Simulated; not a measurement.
## InAs, alloy series

Take InAs in the zinc blende structure (space group F-43m, No. 216) as the base.

```
InAs
1.0
    0.00000     3.09316     3.09316
    3.09316     0.00000     3.09316
    3.09316     3.09316     0.00000
As In
1 1
Direct
  0.75000   0.75000   0.75000
  0.00000   0.00000   0.00000
```

The other end (x = 1) is CdAs in the zinc blende structure (space group F-43m, No. 216; a hypothetical phase, not in the database extracts checked): 28.84 Å³/atom, gap zero; this end may not be an ambient phase.

Cd replaces a fraction x of In; each row is one arrangement (x, atoms in the cell, starting space group or random), fully relaxed.

Method: PBE/PAW, without spin-orbit coupling.

| Cd fraction x | volume per atom (Å³/atom) |
|---|---|
| 0 | 29.594 |
| 0.333 (I-4m2, 6 atoms) | 29.377 |
| 0.333 (P3m1, 6 atoms) | 29.358 |
| 0.5 (P-4m2, 4 atoms) | ? |
| 0.667 (P3m1, 6 atoms) | 29.095 |
| 1 | 28.842 |

Fit V(x) = (1 − x) V(0) + x V(1) − b x(1 − x) with the ends held (b = 0 is Vegard's rule) to the rows shown and predict the withheld row.

Least squares on the printed values gives b = -0.08 Å³/atom, against 29.218 Å³/atom from the straight line alone (largest residual 0.017 Å³/atom); this predicts 29.237 Å³/atom, and the run gives 29.205 Å³/atom, 0.032 lower.

Each cell is one ordered arrangement of few atoms, which overstates ordering effects compared with a random alloy. No phonon test of stability was made. All final runs are without spin polarisation. An odd electron count without spin: CdIn2As3, CdAs and CdInAs2. A zero or small gap of InAs can be the functional's error rather than a property of the material.
